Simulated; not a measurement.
Start from KF in the rock salt structure (space group Fm-3m, No. 225).

```
CELL_PARAMETERS angstrom
      0.00000     2.71037     2.71037
      2.71037     0.00000     2.71037
      2.71037     2.71037     0.00000
ATOMIC_POSITIONS crystal
  K  0.00000 0.00000 0.00000
  F  0.50000 0.50000 0.50000
```

Cartesian axes are those of the cell as printed.

All numbers come from DFT with PBE, PAW potentials and a 420 eV plane-wave cutoff, no SOC.

Before the change:

| Item | Value |
|---|---|
| Gap character | direct at Γ |
| Band gap | 5.96 eV |
| Valence-band top at Γ | 0.00, 0.00, 0.00 eV |

Modification: uniaxial strain ε_zz = −1.50 %, all other strain components held at zero; the atoms relax in the strained cell.

**Question.** Estimate the effect on the gap character.

**Answer.** The gap character remains direct at Γ.

**Question.** How does this affect the band gap?

**Answer.** The band gap rises by 0.06 eV (5.96 eV → 6.02 eV).

**Question.** How does this affect the valence-band top at Γ?

**Answer.** The valence-band top at Γ (three highest levels, from the VBM) becomes 0.00, -0.02, -0.02 eV (base: 0.00, 0.00, 0.00 eV).

**Question.** What happens to the energy relative to the base?

**Answer.** The energy increases by 0.9 meV/atom.

**Question.** How does this affect the stress?

**Answer.** The stress (xx, yy, zz, yz, xz, xy; compression positive) amounts to (0.22, 0.22, 0.98, 0.00, 0.00, 0.00) GPa.

No phonon test of stability was made. Labels are those of the standard path for the cell's own space group.
